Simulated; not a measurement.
# (SrO)3/(BaO)11 rock salt (001) superlattice on SrO

A (001) superlattice of 3 layers of SrO and 11 of BaO (both in the rock salt type), in-plane lattice that of SrO; the cell holds Sr3O14Ba11.

Computed with PBE (plane waves to 420 eV, PAW). Spin–orbit coupling is left out; PBE gaps are too small against experiment. Its k-point mesh 7×7×1, Fermi–Dirac width 0.01 eV. Atoms and period were relaxed within the symmetry P4/mmm. Its mirror plane keeps the middle BaO layer flat and reverses the alternating Ba–O rumpling there; structures of lower symmetry, polar ones among them, weren't tried and may lie lower, with another gap.

| Item | Result |
|---|---|
| period | 40.72 Å |
| in-plane lattice vector | 3.674 Å |
| strain of bulk BaO held on this lattice, in plane and along the normal | -6.79 %, then +6.68 % |
| PBE gap of the superlattice over the mesh and listed points off it | 1.74 eV |

```
CELL_PARAMETERS angstrom
      3.67359     0.00000     0.00000
      0.00000     3.67359     0.00000
      0.00000     0.00000    40.72353
ATOMIC_POSITIONS crystal
  Sr 0.00000 0.00000 0.00093
  O  0.50000 0.50000 0.00082
  Sr 0.50000 0.50000 0.06462
  O  0.00000 0.00000 0.06462
  Sr 0.00000 0.00000 0.12831
  O  0.50000 0.50000 0.12842
  Ba 0.50000 0.50000 0.19619
  O  0.00000 0.00000 0.19177
  Ba 0.00000 0.00000 0.27164
  O  0.50000 0.50000 0.27638
  Ba 0.50000 0.50000 0.34369
  O  0.00000 0.00000 0.33913
  Ba 0.00000 0.00000 0.41872
  O  0.50000 0.50000 0.42238
  Ba 0.50000 0.50000 0.49102
  O  0.00000 0.00000 0.48835
  Ba 0.00000 0.00000 0.56462
  O  0.50000 0.50000 0.56462
  Ba 0.50000 0.50000 0.63822
  O  0.00000 0.00000 0.64090
  Ba 0.00000 0.00000 0.71052
  O  0.50000 0.50000 0.70687
  Ba 0.50000 0.50000 0.78556
  O  0.00000 0.00000 0.79012
  Ba 0.00000 0.00000 0.85761
  O  0.50000 0.50000 0.85287
  Ba 0.50000 0.50000 0.93306
  O  0.00000 0.00000 0.93748
```
